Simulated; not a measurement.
## Band gap of SiSe2 (Ibam, No. 72, 6 atoms in the cell; start mp-1179443) at several levels of theory

No measured value is used here.

```tsv
level (code)	value (eV)
dielectric-dependent PBEsol hybrid	(withheld)
HSE06	2.65 (indirect)
PBE0	3.36 (indirect)
```

Q: Complete the blanks.

A: 
- dielectric-dependent PBEsol hybrid, value (eV): 2.90 (indirect)

Computed values are for a static lattice. Levels without +SOC have no spin–orbit coupling; where heavier elements are present it shifts gaps, mostly down, and can invert bands.  The dielectric-dependent PBEsol hybrid took an exact-exchange fraction of 0.190 (1/ε∞ as computed). Values are at the PBEsol cell. The program's density-functional and Hartree–Fock values are scalar-relativistic unless marked +SOC, with PAW data made under PBE.

A start named mp-… is a Materials Project structure, which need not be a measured phase.
